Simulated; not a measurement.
We consider K2PtCl6 (Fm-3m, No. 225, 9 atoms in the cell; start COD 2105524), described by PBEsol (PAW).

Run with plane-wave cutoff 520 eV, 6×6×6 k mesh, Fermi–Dirac smearing 0.01 eV, scalar-relativistic PAW data made under PBE.

Cell (relaxed at this level):

```
K2PtCl6
1.0
    0.00000     4.86281     4.86281
    4.86281     0.00000     4.86281
    4.86281     4.86281     0.00000
Pt K Cl
1 2 6
Direct
  0.00000   0.00000   0.00000
  0.75000   0.75000   0.75000
  0.25000   0.25000   0.25000
  0.76171   0.76171   0.23829
  0.23829   0.23829   0.76171
  0.76171   0.23829   0.76171
  0.23829   0.76171   0.23829
  0.23829   0.76171   0.76171
  0.76171   0.23829   0.23829
```

Question: Estimate the band gap, direct gap at Γ and bulk modulus B0 that the calculation returns.

Answer: 
- band gap: 1.69 eV (on the SCF k mesh)
- direct gap at Γ: 2.99 eV
- bulk modulus B0: 15.5 GPa

Note: the relaxation could not lower the start's symmetry, so the cell can be a saddle point above a distorted one; the bulk modulus is −V dP/dV from two relaxed cells at ±2 % in volume.

Spin–orbit coupling is not included.

The computed numbers hold no vibrational or temperature effects.

It cost very roughly 70 core-seconds of CPU time.

The program is a code for electronic structure.
